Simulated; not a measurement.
We consider NiAs-type CoSb, described by PBEsol (plane waves, PAW).

Total energies, extrapolated to zero smearing (they compare only within this program, potentials and cutoff):

Magnetic elements are taken in their magnetic phases.

| system | energy (eV/atom) |
|---|---|
| NiAs-type CoSb, relaxed | -5750.7466 |
| hcp Co | -5092.9951 |
| rhombohedral A7 Sb | -6408.0860 |

Task: Work out the formation enthalpy per atom.

Result: ΔH_f ≈ ΔE = -5750.7466 − [1 × (-5092.9951) + 1 × (-6408.0860)]/2 = -0.206 eV/atom (0 K, no vibrations). The reference value is -0.217 ± 0.04 eV/atom (measured, 298 K, copied from a table, unchecked, no zero-point or thermal correction; as tabulated in Wang et al. (2021), doi:10.1038/s41598-021-94550-5), a difference of +0.011 eV/atom.

Spin–orbit coupling, which matters for such heavy atoms, is left out.

The PAW data were made under PBE.
